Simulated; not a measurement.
**Energy of GaAs (space group No. 129) less that of zinc-blende GaAs, by level of theory**

The No. 129 structure is a hypothetical one, started from the litharge type. No measured value is used here.

Put these levels in order of the energy of GaAs (space group No. 129) less that of zinc-blende GaAs that they give for GaAs, smallest first: PBE, PBE-D3(BJ), PBEsol.

PBE-D3(BJ) (452 meV/atom), PBEsol (460 meV/atom), PBE (491 meV/atom)

Each level is taken at its own relaxed cell. The program's density-functional and Hartree–Fock values are scalar-relativistic unless marked +SOC, with PAW data made under PBE.
